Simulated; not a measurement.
Consider a (001) superlattice of 1 layers of BaO and 11 of YAs (both in the rock salt type), in-plane lattice that of BaO; the cell holds Ba1O1Y11As11.

The numbers are results of PBE (plane waves to 420 eV, PAW), not measurements. Spin–orbit coupling is left out. Its k-point mesh 9×9×1, Fermi–Dirac width 0.05 eV.

Question: Predict its period and gap.

Answer: The period comes out as 35.61 Å, the in-plane lattice vector is 3.941 Å and the strain of bulk YAs held on this lattice, in plane and along the normal is -4.31 %, then +1.20 %. The PBE gap of the superlattice by band count comes out as none or nearly none, so that it is metallic at this level.
